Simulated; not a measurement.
**SrTiO3: response to strain**

Start from SrTiO₃ in the cubic perovskite structure (space group Pm-3m, No. 221; a = 3.936 Å). Axes: x, y, z lie along the cube axes.

Strains are applied to the cell and any free atomic positions relax; under biaxial strain the out-of-plane vector relaxes too.

The values are results of PBE (PAW, no spin-orbit coupling), not measurements.

Notes on the quantities. energy relative to the base: free energy F.

```tsv
variant	hole mass	energy relative to the base	smallest direct gap
base	–	0 meV/atom	2.20 eV
biaxial strain +0.50 %, plane normal [111], relaxed out of plane	2.3 mₑ out of plane, 0.96 mₑ in plane (at R)	+0.7 meV/atom	2.15 eV
biaxial strain +1.00 %, plane normal [111], relaxed out of plane	2.3 mₑ out of plane, 0.97 mₑ in plane (at R)	+2.6 meV/atom	2.09 eV
biaxial strain +1.50 %, plane normal [111], relaxed out of plane	2.3 mₑ out of plane, 0.99 mₑ in plane (at R)	+5.9 meV/atom	2.04 eV
biaxial strain +2.00 %, plane normal [111], relaxed out of plane	–	(withheld)	(withheld)
biaxial strain +2.50 %, plane normal [111], relaxed out of plane	2.2 mₑ out of plane, 1.0 mₑ in plane (at R)	+16 meV/atom	1.94 eV
```

Question: What belongs in the blanks?

Answer: 
- biaxial strain +2.00 %, plane normal [111], relaxed out of plane, energy relative to the base: +10 meV/atom
- biaxial strain +2.00 %, plane normal [111], relaxed out of plane, smallest direct gap: 1.99 eV

Masses are band curvatures over ±0.01 Å⁻¹ around the edge. No phonon test of stability was made. The final runs are not spin-polarised. Many cubic perovskites are stable only at high temperature; tilts and polar distortions were not tested.
